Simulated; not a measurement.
# CsCl-type BaTe (model structure): band gap by level of theory

No measured value is used here.

```json
[
 {"level (code)": "LDA", "value (eV)": "0.53", "cell (Å³/atom)": "34.84"},
 {"level (code)": "PBE", "value (eV)": "0.86", "cell (Å³/atom)": "38.19"},
 {"level (code)": "PBEsol", "value (eV)": "0.64", "cell (Å³/atom)": "35.98"},
 {"level (code)": "PBE-D3(BJ)", "value (eV)": "0.75", "cell (Å³/atom)": "36.45"},
 {"level (code)": "PBE-D4", "value (eV)": "0.77", "cell (Å³/atom)": "36.70"},
 {"level (code)": "rVV10", "value (eV)": "0.78", "cell (Å³/atom)": "38.26"},
 {"level (code)": "r²SCAN", "value (eV)": "1.19", "cell (Å³/atom)": "38.14"},
 {"level (code)": "HSE06", "value (eV)": "1.48", "cell (Å³/atom)": "37.80"},
 {"level (code)": "PBE0", "value (eV)": "2.13", "cell (Å³/atom)": "38.14"}
]
```

Computed values are for a static lattice. Levels without +SOC have no spin–orbit coupling; where heavier elements are present it shifts gaps, mostly down, and can invert bands.  LDA, PBE, PBEsol, PBE-D3(BJ), PBE-D4, rVV10, r²SCAN, HSE06, PBE0: the gap is read on the k mesh or supercell of the run alone and can be too large. HSE06, PBE0: hybrids on metals are sensitive to the k mesh and can open a false gap. Values are at the level's own relaxed cell; PBE0 at the r²SCAN cell. K meshes differ between the levels. The program's density-functional and Hartree–Fock values are scalar-relativistic unless marked +SOC, with PAW data made under PBE.

A model structure was made by putting elements into a prototype or built by hand; it is no filed structure, need not be a known phase, and can be a saddle point held by its symmetry.

The program is a quantum-chemistry and plane-wave code.
